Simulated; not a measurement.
(AlAs)6/(InAs)6 zinc blende (001) superlattice on AlAs

A (001) superlattice of 6 double layers of AlAs and 6 of InAs (both in the zinc blende type), in-plane lattice that of AlAs; the cell holds Al6As12In6. Offsets are the edge of InAs less that of AlAs.

Levels used, each named beside its values: PBE (plane waves to 420 eV, PAW); HSE06 with spin-orbit coupling (plane waves to 420 eV, PAW). Geometries and values that name no level are of the first. Values not marked SOC have no spin–orbit coupling; PBE gaps are too small against experiment. Its k-point mesh 8×8×1, Fermi–Dirac width 0.01 eV. HSE06 ran on meshes of its own (4×4×3, 4×4×1); its edges and gaps are taken over the mesh and over extra points off it, mostly where PBE has its edges.

- period = 37.12 Å
- in-plane lattice vector = 4.051 Å
- strain of bulk InAs held on this lattice, in plane and along the normal = -7.40 %, then +7.54 %
- PBE gap of the superlattice over the mesh and listed points off it = 0.10 eV
- HSE06+SOC gap of the superlattice over the mesh and listed points off it = 0.67 eV
- valence offset (HSE06+SOC) = +0.89 eV
- conduction offset (HSE06+SOC) = -1.07 eV
- alignment (HSE06+SOC) = type I (straddling)

```yaml
crystal:
  lattice:
    - [4.05122, 0.00000, 0.00000]
    - [0.00000, 4.05122, 0.00000]
    - [0.00000, 0.00000, 37.11912]
  atoms:
    - { symbol: Al, position: [0.00000, 0.00000, 0.00204] }
    - { symbol: As, position: [0.50000, 0.00000, 0.04070] }
    - { symbol: Al, position: [0.50000, 0.50000, 0.07931] }
    - { symbol: As, position: [0.00000, 0.50000, 0.11789] }
    - { symbol: Al, position: [0.00000, 0.00000, 0.15646] }
    - { symbol: As, position: [0.50000, 0.00000, 0.19503] }
    - { symbol: Al, position: [0.50000, 0.50000, 0.23359] }
    - { symbol: As, position: [0.00000, 0.50000, 0.27216] }
    - { symbol: Al, position: [0.00000, 0.00000, 0.31074] }
    - { symbol: As, position: [0.50000, 0.00000, 0.34935] }
    - { symbol: Al, position: [0.50000, 0.50000, 0.38801] }
    - { symbol: As, position: [0.00000, 0.50000, 0.42601] }
    - { symbol: In, position: [0.00000, 0.00000, 0.47114] }
    - { symbol: As, position: [0.50000, 0.00000, 0.51584] }
    - { symbol: In, position: [0.50000, 0.50000, 0.56060] }
    - { symbol: As, position: [0.00000, 0.50000, 0.60541] }
    - { symbol: In, position: [0.00000, 0.00000, 0.65021] }
    - { symbol: As, position: [0.50000, 0.00000, 0.69503] }
    - { symbol: In, position: [0.50000, 0.50000, 0.73984] }
    - { symbol: As, position: [0.00000, 0.50000, 0.78464] }
    - { symbol: In, position: [0.00000, 0.00000, 0.82945] }
    - { symbol: As, position: [0.50000, 0.00000, 0.87421] }
    - { symbol: In, position: [0.50000, 0.50000, 0.91891] }
    - { symbol: As, position: [0.00000, 0.50000, 0.96404] }
```
